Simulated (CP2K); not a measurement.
A self-consistent single point of a sheet of TiS2 (3 atoms in the cell) with CP2K.

Method: PBE, GPW, DZVP-MOLOPT-SR-GTH basis, GTH-PBE potentials (GTH_POTENTIALS) (CP2K).

```
CELL_PARAMETERS angstrom
      3.42375     0.00000     0.00000
     -1.71187     2.96505     0.00000
      0.00000     0.00000    16.78371
ATOMIC_POSITIONS crystal
  Ti 0.99754 0.99573 0.50225
  S  0.33380 0.66061 0.58227
  S  0.66866 0.34366 0.41548
```

Reference input (self-consistent single point, DFT PBE, GPW, DZVP-MOLOPT-SR-GTH basis, GTH-PBE potentials (GTH_POTENTIALS)): CUTOFF = 600 Ry; REL_CUTOFF = 60 Ry; SMEAR/METHOD = GAUSSIAN; SIGMA = 0.136 eV; KPOINTS/SCHEME = MONKHORST-PACK 8 8 1; GAMMA_CENTERED = T; XC_FUNCTIONAL = PBE; Ti/BASIS_SET = DZVP-MOLOPT-SR-GTH; Ti/POTENTIAL = GTH-PBE-q12; S/BASIS_SET = DZVP-MOLOPT-SR-GTH; S/POTENTIAL = GTH-PBE-q6; METHOD = GPW. This run's input differs from it in these lines:

```diff
@@ -39,3 +39,3 @@
     &KPOINTS
-      SCHEME MONKHORST-PACK 8 8 1
+      SCHEME MONKHORST-PACK 6 6 1
       GAMMA_CENTERED T
```

The program printed (abridged):

```
 SCF WAVEFUNCTION OPTIMIZATION

  Step     Update method      Time    Convergence         Total energy    Change
     1 NoMix/Diag. 0.30E+00      -     1.77454963       -78.9798084940 -7.90E+01
     2 Broy./Diag. 0.30E+00      -     0.19728054       -79.6383681849 -6.59E-01
     3 Broy./Diag. 0.30E+00      -     0.09397375       -78.1423358507  1.50E+00
     4 Broy./Diag. 0.30E+00      -     0.05942133       -78.8755070289 -7.33E-01
     5 Broy./Diag. 0.30E+00      -     0.04712377       -78.5034931350  3.72E-01
     6 Broy./Diag. 0.30E+00      -     0.01118770       -78.8532023865 -3.50E-01
   [... 12 lines left out ...]
    19 Broy./Diag. 0.30E+00      -     0.00000854       -78.7584861905 -3.32E-05
    20 Broy./Diag. 0.30E+00      -     0.00000247       -78.7585186820 -3.25E-05
    21 Broy./Diag. 0.30E+00      -     0.00000159       -78.7585132425  5.44E-06
    22 Broy./Diag. 0.30E+00      -     0.00000043       -78.7585181882 -4.95E-06
  *** SCF run converged in    22 steps ***

  Overlap energy of the core charge distribution:               0.00000000000009
  Self energy of the core charge distribution:               -155.25818614923222
  Core Hamiltonian energy:                                     37.85956433157386
  Hartree energy:                                              50.47612749264598
  Exchange-correlation energy:                                -11.83570018228766
  Smearing free energy correction:                             -0.00032368288082
  Fermi energy:                                                -0.06388526971874

  Total energy:                                               -78.75851818818141
  Total energy (extrapolated to sigma->0):                    -78.75835634674101

                     Mulliken Population Analysis

   [... lines left out ...]

 STRESS| Analytical stress tensor [bar]
 STRESS|                        x                   y                   z
 STRESS|      x       -9.83421426107E+02   6.24868341455E+02  -1.99681392699E+03
 STRESS|      y        6.24868341455E+02   1.06864358886E+03   3.86463929459E+03
 STRESS|      z       -1.99681392699E+03   3.86463929459E+03   5.37033335360E+03
 STRESS| 1/3 Trace                                             1.81851850545E+03
```

The run converged in 22 iterations. Against the reference run the free energy rises by 6.2 meV/atom and the largest force hardly changes (0.789 to 0.791 eV/Å).

The starting cell was generated: these elements placed on a structure prototype, without a prior relaxation; it need not be a known phase or ordering of this composition. Its atoms were displaced at random. Spin polarisation is off, so a magnetic state, if there is one, cannot be reached. Values carry the incompleteness of an atom-centred basis.
